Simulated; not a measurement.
The parent structure is AlAs in the zinc blende structure (space group F-43m, No. 216).

```
CELL_PARAMETERS angstrom
      0.00000     2.86422     2.86422
      2.86422     0.00000     2.86422
      2.86422     2.86422     0.00000
ATOMIC_POSITIONS crystal
  As 0.75000 0.75000 0.75000
  Al 0.00000 0.00000 0.00000
```

Calculations: unnamed code, PBE, PAW, cutoff 420 eV, spin-orbit coupling left out.

One change was made to it. Results:

The band gap changes from 1.50 eV to zero; the density grows by 2.07 g/cm³ (3.60 g/cm³ → 5.67 g/cm³).

**Question.** Which of these changes matches the shifts?
A. As → Ga
B. Al → Mg
C. Al → Nb
D. Al → Si

**Answer.** C, Al → Nb. For comparison, the band gap in the other runs: As → Ga gives zero; Al → Mg gives zero; Al → Si gives zero.

A substituted structure can be a hypothetical phase: it was relaxed in the symmetry of its start and not tested for stability. Run without spin polarisation: NbAs, MgAs (odd electron count) and SiAs (odd electron count).
